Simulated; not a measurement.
The parent structure is CuCl (space group P3_121, No. 152; a = 3.976 Å, c = 8.974 Å; a hypothetical phase, not in the database extracts checked; made of chains).

Modification: a hydrostatic pressure of 0.7 GPa.

Levels (PAW): PBEsol (420 eV, no spin-orbit coupling); HSE06 (420 eV, no spin-orbit coupling).

The geometry is relaxed with PBEsol.

```
Item               Value
---------------  -------
PBEsol band gap  0.27 eV
```

With HSE06 at the same geometry, the band gap grows by 1.84 eV (0.27 eV → 2.11 eV).

Single points use the geometry relaxed with PBEsol. The hybrid gap comes from the SCF mesh plus the semilocal run's edge points and a few special points and is an upper bound. Load acts through the strain it causes; cell and atoms are relaxed under it. Whether these cells are dynamically stable was not tested. No Hubbard U is applied. The final runs are not spin-polarised. Along this pressure series the structure jumps between 0 GPa and pressure 0.3 GPa; cells beyond that are another form of it. At 0.7 GPa it is no longer made of chains: the space group is P6_422 (No. 181; a = 3.718 Å, c = 8.336 Å) and each Cu has four Cl neighbours instead of two. Both gaps belong to this form. No dispersion term is included in the PBEsol runs. A zero or small gap of CuCl under pressure 0.7 GPa can be the functional's error rather than a property of the material.
